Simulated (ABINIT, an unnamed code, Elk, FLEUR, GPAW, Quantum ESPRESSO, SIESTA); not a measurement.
# Code comparison for Ta2N (P-3m1, 3 atoms in the cell)

Self-consistent single point, at a second geometry (lattice scaled by 0.98). First geometry:

```
Ta2N
1.0
    3.08547     0.00000     0.00000
   -1.54273     2.67209     0.00000
    0.00000     0.00000     4.82698
Ta N
2 1
Cartesian
  1.54274   0.89070   3.59750
  0.00000   1.78140   1.22948
  0.00000   0.00000   0.00000
```

Shared settings, as the unnamed code writes them: kpoints.mp_grid.grid = 14 14 8; scf.occupations.method = fermi_dirac; scf.occupations.width = 0.136 eV. Potentials and cutoffs stand in the table.

| code | model | ΔF from the first geometry (meV/atom) | largest force (eV/Å) | cutoff |
|---|---|---|---|---|
| ABINIT | PBE, PAW (JTH v2.0 PBE PAW) | 81.6 | 0.567 | 707 eV |
| Quantum ESPRESSO | PBE, SSSP 1.1.2 efficiency (PBE) pseudopotentials | 80.6 | 0.573 | 45 Ry |
| Elk | PBE, all-electron FP-LAPW, Elk's shipped species files, APW+lo basis with extra local orbitals | 89.2 | – | rgkmax 8 |
| GPAW | PBE, GPAW PAW datasets PBE (gpaw-data 1.0.1) | 84.7 | 0.621 | 900 eV |
| SIESTA | GGA PBE, numerical atomic orbitals TZP, PseudoDojo PBE standard norm-conserving potentials (rewritten from UPF to PSML) | 74.9 | 0.877 | grid 300 Ry |
| unnamed code | PBE, PAW files | 81.3 | 0.547 | default |
| FLEUR | PBE, all-electron FLAPW (FLEUR), scalar-relativistic valence | 81.9 | 0.517 | Kmax 4.5 1/bohr |

For Quantum ESPRESSO (by 0.8 GPa) the energy change implies a higher mean pressure, against the two pressures, than for the other programs: a sign of finite-basis (Pulay) stress.

A dash marks a value that a program does not give, or that is left out as unsure.

On the unnamed code's run: spin-orbit coupling is off. Spin polarisation is off; with an odd number of electrons in the cell that forces a metal, and a magnetic state may lie lower.

The spread over the programs that give each value: ΔF from the first geometry within 14.3 meV/atom; largest force within 0.360 eV/Å.

SIESTA uses small atom-centred bases, whose incompleteness enters pressures, forces and empty levels differently from a plane-wave cutoff. Elk and FLEUR treat all electrons, but the usual bases taken here (sphere radii, linearisation, local orbitals, empty states) were not tested for convergence, so the values are no reference for the others. In the force vectors, SIESTA (by 0.307) lies more than 0.08 eV/Å from the median of the plane-wave programs.

The starting cell comes from a database of computed structures (which also holds hypothetical and non-ambient phases and stackings), without a prior relaxation at this level. Its lattice was rescaled by a random factor within 2.5 % of one. For this run, on top of that: lattice scaled by 0.98.

Keys are those of the unnamed code.
